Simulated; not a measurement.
The reference is Cu in the fcc (Cu type) structure (space group Fm-3m, No. 225; relaxed with 0.1 eV smearing).

```
Cu
1.0
    0.00000     1.81450     1.81450
    1.81450     0.00000     1.81450
    1.81450     1.81450     0.00000
Cu
1
Direct
  0.00000   0.00000   0.00000
```

Cartesian axes are those of the cell as printed.

Level of theory: PBE, spin-orbit coupling left out, earlier PAW set.

For the base:

- Pressure = 0.0 GPa
- Shortest interatomic distance = 2.566 Å

Perturbation: biaxial strain −0.57 %, plane normal [111], relaxed out of plane (Cartesian); in-plane vectors clamped, the third vector and the atoms free.

Q: What happens to the pressure?

A: The pressure (mean of the normal stresses, compression positive) goes from zero to 1.1 GPa.

Q: How does this affect the out-of-plane strain?

A: The out-of-plane strain is +0.41 %.

Q: What does the calculation give for the energy relative to the base after the change?

A: The energy grows by 0.7 meV/atom.

Q: Predict the new shortest interatomic distance.

A: The shortest interatomic distance decreases by 0.015 Å (2.566 Å → 2.551 Å).

Stability against distortions was not tested. All final runs are without spin polarisation.
